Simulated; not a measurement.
**NiS2, pressure series**

The reference is NiS2 (space group Pa-3, No. 205; a = 5.519 Å; non-magnetic).

Cell and atoms are relaxed at each pressure.

Level of theory: Kohn–Sham DFT with the PBEsol functional, run with PAW and 420 eV plane waves, no SOC.

```
pressure (GPa)  volume per atom (Å³/atom)
--------------  -------------------------
-2                                 14.240
-1                                 14.120
0                                  14.007
0.7                                13.930
1.5                                13.845
3                                       ?
5                                  13.504
7.5                                13.287
10                                 13.086
```

**Question.** Fit the third-order Birch–Murnaghan form P(V) = (3B₀/2)[(V₀/V)^(7/3) − (V₀/V)^(5/3)]·[1 + (3/4)(B₀′ − 4)((V₀/V)^(2/3) − 1)] (squares taken in P) to the rows shown and predict the withheld row.

**Answer.** Least squares on the printed values gives V₀ = 14.007 Å³/atom, B₀ = 126 GPa, B₀′ = 4.6; this predicts 13.693 Å³/atom, and the run gives 13.693 Å³/atom, in agreement.

Load acts through the strain it causes; cell and atoms are relaxed under it. Whether these cells are dynamically stable was not tested. No other phases were tried under pressure. Seeded moments were not kept for the base. The base started in Pbca and relaxed to Pa-3 at this level. All final runs are without spin polarisation.
